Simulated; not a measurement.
A structure of polar orthorhombic HfO2 with Ca and one O vacancy, 48 sites off equilibrium:

```xyz
47
Lattice="10.5877 0.0000 0.0000 0.0000 10.1382 0.0000 0.0000 0.0000 5.1012" Properties=species:S:1:pos:R:3 pbc="T T T"
Ca     2.7520     3.7925     1.3753
Hf     2.8671     8.8578     1.3471
Hf     8.1343     3.6958     1.3128
Hf     8.0483     8.8623     1.3883
Hf     5.0652     3.7294     3.9422
Hf     5.1412     8.8328     3.9116
Hf    10.4701     3.6696     3.7952
Hf    10.3901     8.8374     3.9513
Hf     2.4979     1.3884     3.8827
Hf     2.5448     6.5566     3.7042
Hf     7.7372     1.3858     3.8725
Hf     7.7527     6.4094     3.9058
Hf     0.1958     1.3540     1.3263
Hf    -0.0333     6.4832     1.4079
Hf     5.4300     1.4309     1.3251
Hf     5.5209     6.3941     1.3596
O      4.6591     4.7984     0.6132
O      4.6099     9.7916     0.6155
O     10.0401     4.7738     0.4868
O      9.8668     9.7791     0.6230
O      3.3422     4.7784     3.4575
O      3.3649     9.7756     3.1434
O      8.7558     4.8113     3.0421
O      8.6628     9.8313     3.1763
O      0.7363     0.2391     3.0892
O      0.8595     5.3172     2.9138
O      6.0269     0.3243     3.1284
O      6.0462     5.3980     3.1523
O      1.8788     0.2227     0.4925
O      7.2096     0.3597     0.5732
O      7.3033     5.4078     0.5981
O      1.3486     2.5911     2.6260
O      1.4191     7.7931     2.4533
O      6.7460     2.7373     2.5716
O      6.7326     7.8026     2.6359
O      1.1720     2.6389    -0.0006
O      1.1022     7.4151    -0.0626
O      6.5383     2.7489     0.0413
O      6.4482     7.7684     0.0630
O      3.9474     2.2443     0.0322
O      3.7544     7.4349     0.0494
O      9.1500     2.3945     0.0005
O      9.0409     7.4719     0.1428
O      4.0985     2.3355     2.6490
O      4.1007     7.4288     2.5875
O      9.3507     2.3469     2.5552
O      9.3454     7.4637     2.7080
```

These are PBE (plane waves to 420 eV, PAW) values and carry that method's errors. No spin–orbit coupling. Its k-point mesh 2×2×4, Fermi–Dirac width 0.01 eV.

Q: What forces act on the atoms (eV/Å, in the order given), and what is the pressure?

A: 
```tsv
atom	Fx	Fy	Fz
Ca1	0.133	-0.275	0.069
Hf2	0.019	0.063	-0.110
Hf3	-0.115	0.073	-0.044
Hf4	-0.052	0.004	-0.162
Hf5	0.028	-0.092	-0.175
Hf6	-0.010	-0.111	-0.080
Hf7	-0.078	-0.014	0.012
Hf8	0.082	-0.022	-0.029
Hf9	0.089	0.035	-0.075
Hf10	-0.183	0.201	-0.006
Hf11	0.075	0.013	-0.062
Hf12	0.028	0.013	-0.075
Hf13	-0.058	-0.077	-0.012
Hf14	-0.289	0.073	0.117
Hf15	-0.140	0.060	-0.020
Hf16	-0.133	-0.185	-0.120
O17	-0.126	-0.039	0.217
O18	0.017	-0.011	0.056
O19	0.147	-0.089	-0.125
O20	-0.031	0.018	0.028
O21	-0.161	0.037	0.043
O22	0.075	0.075	0.053
O23	0.018	-0.085	0.041
O24	0.030	-0.031	0.003
O25	0.020	0.102	-0.034
O26	0.180	0.154	-0.100
O27	0.014	0.088	0.009
O28	0.074	0.025	0.027
O29	-0.062	0.097	0.021
O30	0.043	0.036	0.010
O31	0.051	0.035	0.009
O32	0.058	0.250	-0.058
O33	-0.074	-0.052	0.051
O34	-0.016	0.017	0.066
O35	0.072	0.047	0.069
O36	0.026	0.108	0.015
O37	0.169	-0.257	0.000
O38	0.010	0.120	0.059
O39	0.108	0.065	0.093
O40	-0.061	-0.012	0.061
O41	-0.043	-0.107	0.042
O42	0.087	-0.097	0.063
O43	-0.011	-0.085	0.009
O44	-0.082	0.073	-0.018
O45	0.059	-0.157	0.011
O46	0.004	-0.073	0.023
O47	0.008	-0.012	0.028
```

Pressure: 3.03 GPa.
